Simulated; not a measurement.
Start from BeTe in the zinc blende structure (space group F-43m, No. 216; a = 5.6638 Å). Axes: x, y, z lie along the cube axes.

The values are results of PBE, spin-orbit coupling left out, earlier PAW set, not measurements.

Before the change:

```
Quantity                            Result
---------------------  -------------------
Band gap                           2.03 eV
Valence-band top at Γ  0.00, 0.00, 0.00 eV
```

Modification: uniaxial stress, 8 GPa compression along x; all other stress components relax to zero.

### Question
How does this affect the band gap, valence-band top at Γ, energy relative to the base and strain response?

### Answer
The band gap drops by 1.35 eV (2.03 eV → 0.68 eV); the valence-band top at Γ (three highest levels, from the VBM) goes from 0.00, 0.00, 0.00 eV to 0.00, -0.78, -0.78 eV; the energy rises by 92 meV/atom; the strain response (xx, yy, zz) comes out as (−13.67, +4.95, +4.95) %.

With Te present, leaving out spin-orbit coupling can change the band edges. Beyond what the load breaks, stability against distortions was not tested.
